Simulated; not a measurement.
```xyz
32
Lattice="-5.7813 5.7813 5.7813 5.7813 -5.7813 5.7813 5.7799 5.7799 -5.7813" Properties=species:S:1:pos:R:3 pbc="T T T"
Al     5.7999     2.8699    -2.8431
Al     5.7574     0.0223    -0.0024
Al     5.7555    -2.8706     2.8906
Al     2.8699     5.7999    -2.8431
In     0.0244     0.0244    -0.0031
Al     2.9112     2.9112     0.0038
Al     2.9157    -0.0208     2.8906
Al     5.8059     2.8639     2.8435
Al     2.8676    -2.8674     5.7789
Al     0.0223     5.7574    -0.0024
Al    -0.0208     2.9157     2.8906
Al     2.8639     5.8059     2.8435
Al    -0.0213    -0.0213     5.7851
In     2.8655     2.8655     5.7782
Al    -2.8706     5.7555     2.8906
Al    -2.8674     2.8676     5.7789
As     1.4453    -1.4282     4.3454
As     7.2430     1.4268     1.4216
As     1.4447     4.3181    -1.4359
As    -1.4282     1.4453     4.3454
As     1.5394     1.5394     1.5369
As     4.3349     4.3349     1.4528
As     4.4319     1.3645     4.2635
As    -4.2559     4.2394     4.2635
As    -1.4457     4.3356     1.4209
As     1.4268     7.2430     1.4216
As     1.3645     4.4319     4.2635
As     4.2394    -4.2559     4.2635
As     1.3505     1.3505     7.3182
As     4.3349     4.3349    -4.1709
As     4.3181     1.4447    -1.4359
As     4.3356    -1.4457     1.4209
```

The mixing enthalpy is taken against the end members in the zinc blende type, relaxed in the same cell and mesh.

Computed with PBE (plane waves to 420 eV, PAW). No spin–orbit coupling; PBE gaps are too small against experiment. Its k-point mesh 3×3×3, Fermi–Dirac width 0.01 eV.

Problem. Give the composition and order of this alloy cell, and its volume, bond lengths, mixing enthalpy and gap.

Solution. A 32-atom cell of (Al,In)As started in the zinc blende structure, site fractions Al 0.875, In 0.125, short-range order -0.05 among the nearest mixed sites (0 is random, a negative value favours unlike neighbours), space group Fmm2 at the end, an ordered arrangement that its symmetry holds.
volume per atom: 24.15 Å³
Al–As bonds (within 1.22 times the sum of covalent radii): 2.485 Å on average, from 2.461 to 2.503 (56)
As–In bonds (within 1.22 times the sum of covalent radii): 2.640 Å on average, from 2.631 to 2.646 (8)
mixing enthalpy per site of the mixed sublattice: 11 meV
departure of the mean lattice parameter from Vegard's line: under 0.15 %, inside the noise of the relaxations
PBE gap over the mesh and listed points off it: 1.41 eV
